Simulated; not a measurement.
SiO2: band gap against strain

SiO2 (rutile, P4_2/mnm, 7.854 Å³/atom at rest, c along z) under an equal strain ε along all three axes. PBEsol in a plane-wave DFT program (PAW, default set), 420 eV, 8×8×12 Γ-centred mesh, Fermi-Dirac smearing 0.05 eV; ions are relaxed within the symmetry of each cell. Gaps are the smallest over the k-mesh and a band path, without spin-orbit coupling; in all rows the valence edge lies at Γ and the conduction edge at Γ.

Here s stands for strain and Eg for gap.

```csv
strain (%),gap (eV)
-3.00,?
-1.80,6.271
-1.20,5.957
-0.60,5.652
0.00,5.354
```

The 4 complete rows are fitted with a straight line, Eg against s. Means: s -0.90000, Eg 5.8085. About the means, the sum of products is -0.91680 and the sum of squares of s is 1.8000; the slope is their ratio. Least squares gives Eg = 5.3501 - 0.50933·s. Residuals (row less fit): 0.0041, -0.0043, -0.0037, 0.0039; standard error 0.0057 (degrees of freedom: 2). Over these rows the gap moves by -51 ± 0.4 eV per unit strain, or -17 eV per unit of ln V.

Predict the withheld Eg at s = -3.00 from the fit, and compare with the calculation.

Eg = 5.3501 - 0.50933 × (-3.0) = 6.8781 eV. The calculation gives 6.848 eV, 0.0301 eV below the prediction (2.0 % of the range of Eg in the table). The row lies outside the fitted rows, so this is an extrapolation. From the scatter of the fitted rows alone, a prediction at this place has a standard error of 0.0109 eV, so the miss is 2.8 times that.

One order more doesn't follow all runs of the series either: the slope changes along it, as where another band or valley takes over. Other structures, which can take over under pressure, weren't tried. SiO2 is here stishovite, a high-pressure form. Rows are the converged runs of the series near zero and its far end; series whose fitted rows scatter by over a few per cent of the range, as at a crossing or softening among them, aren't shown in this form. Most that stay on the fit to the last digits aren't either.
